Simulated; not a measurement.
A periodic model of amorphous Si64:

```xyz
64
Lattice="11.0035 -0.3648 -0.4925 -0.3648 10.9722 0.1552 -0.4925 0.1552 10.8644" Properties=species:S:1:pos:R:3 pbc="T T T"
Si     6.5066     1.7382     4.6305
Si     5.5530     6.6684     1.1498
Si     4.0621    10.6481     2.3039
Si     1.5901     8.7080     7.9904
Si     9.6844     4.0860     9.1677
Si     4.7288     4.5198     0.3122
Si     0.1499     2.2914     1.9473
Si     4.7909     8.3539    10.1437
Si     9.4906     6.1882     7.8581
Si     4.2095     8.9691     3.9326
Si     9.8018     8.4298     4.9177
Si     1.0720     9.3735     5.8022
Si    10.5659     0.4880     3.2096
Si     0.3098     5.6784     6.8877
Si     5.9328     0.3066     0.5089
Si     0.3126     4.5670     2.7190
Si     6.8667     3.8349     5.7721
Si     9.2567     6.1701     4.3987
Si     5.5896     6.9276     8.4113
Si     9.2632     3.4746     3.2952
Si     3.9033     1.8215     2.9819
Si    -0.3894     8.4378     9.2703
Si     1.2001     7.2926     0.2621
Si     2.5769     2.2861     8.6675
Si     0.5872     1.3015     7.6985
Si     3.8296     3.1781     6.8815
Si     3.3882     5.3108     5.9332
Si     6.8874     6.1066     4.9440
Si     2.2617     1.6996     1.1870
Si     7.8754     8.3062     1.9465
Si     5.6307     3.2750     2.1852
Si     6.0296     3.2993     7.8661
Si     1.2345     0.7619     5.4595
Si     8.2725     9.4364     6.4721
Si     2.8230     6.6338    10.2960
Si     0.8529     8.7263     2.1200
Si     2.3195     6.4340     7.9556
Si     7.7569     5.7927     0.6475
Si     6.7370    -0.0692     6.1303
Si     7.5143     7.2396     7.0432
Si     3.5644     1.3991     5.2812
Si    -0.3700     3.5008     7.6877
Si     6.0007     7.5954     3.3076
Si     9.3347     2.1355    -0.1752
Si     0.8480     4.9786     0.3430
Si     1.4221     5.7373     4.6081
Si     9.8823     9.2358     2.6895
Si     2.8624     9.7351     9.7059
Si     9.7350     6.2991     1.9681
Si     8.3221     0.2365     9.5528
Si     4.1304     7.4555     6.6263
Si     9.1597     3.9225     5.5563
Si     7.3603     4.7540     2.8091
Si     7.3817     1.9723     1.1861
Si     8.3513     1.3130     3.2193
Si     2.1710     3.6631    10.5756
Si     2.2056    10.3308     0.8735
Si     5.9766     4.9134     9.6086
Si     4.1772    10.0157     6.0277
Si     9.6301    10.2455     8.2887
Si     2.0175     8.0295     4.0769
Si     4.3572     0.7801     9.2962
Si     6.4684     1.0045     8.2070
Si     7.0674     9.5796     0.1451
```

Computed with PBE, scalar-relativistic without spin-orbit coupling (plane waves to 420 eV, PAW).

Preparation: random packing, a CHGNet melt and quench, and a DFT relaxation. The hot cell started wider than the set density and was brought back towards it in steps. It is the lowest in DFT energy of 2 quenches. It is a model cell: composition and starting density were chosen by hand, and all elements were melted together. No dispersion term was used. Its density started from a set value of 2.28 and ended at 2.28 g/cm³. The simulated quench (nominally 120 K/ps over its main leg) is rapid and tends to freeze in more defects than a deposited or slowly cooled glass has. A cell of this size samples the disorder only roughly. The volume was held where the preparation left it and the shape relaxed, at a PBE pressure of -0.7 GPa (tension). Stress components on the final sampling reach 0.9 GPa. On a 2×2×2 Γ-centred mesh force components of up to 0.23 eV/Å stay, since the relaxation ran on one k-point at (1/4, 1/4, 1/4).

Bonds are counted up to Si-Si 2.72 Å.

### Question
Give the coordination numbers, mean bond lengths and angles.

### Answer

| Property | Value |
|---|---|
| Mean coordination of Si | 4.06 (3 with 3, 54 with 4, 7 with 5) |
| Mean Si-Si bond | 2.408 Å (spread 0.070 Å, 130 counted) |
| Bond angle at Si | mean 107.5°, spread 17.2° |

### Question
Which atoms depart from the most common coordination of their element?

### Answer
Si1 has 3 (Si39 2.36 Å, Si55 2.36 Å, Si17 2.41 Å); Si6 has 5 (Si58 2.35 Å, Si56 2.38 Å, Si31 2.42 Å, Si2 2.45 Å, Si35 2.57 Å); Si8 has 5 (Si19 2.38 Å, Si48 2.41 Å, Si64 2.42 Å, Si2 2.43 Å, Si35 2.62 Å); Si14 has 5 (Si37 2.40 Å, Si42 2.42 Å, Si9 2.50 Å, Si46 2.54 Å, Si52 2.70 Å); Si16 has 5 (Si7 2.41 Å, Si20 2.43 Å, Si45 2.47 Å, Si46 2.48 Å, Si49 2.64 Å); Si28 has 5 (Si43 2.38 Å, Si17 2.42 Å, Si18 2.43 Å, Si40 2.47 Å, Si53 2.57 Å); Si30 has 3 (Si47 2.33 Å, Si64 2.35 Å, Si43 2.42 Å; Si38 at 2.83 Å just beyond; Si49 at 2.74 Å just beyond); Si37 has 5 (Si4 2.39 Å, Si14 2.40 Å, Si35 2.40 Å, Si51 2.47 Å, Si27 2.55 Å); Si49 has 3 (Si38 2.43 Å, Si18 2.48 Å, Si16 2.64 Å; Si30 at 2.74 Å just beyond); Si52 has 5 (Si17 2.30 Å, Si20 2.31 Å, Si42 2.34 Å, Si18 2.53 Å, Si14 2.70 Å).
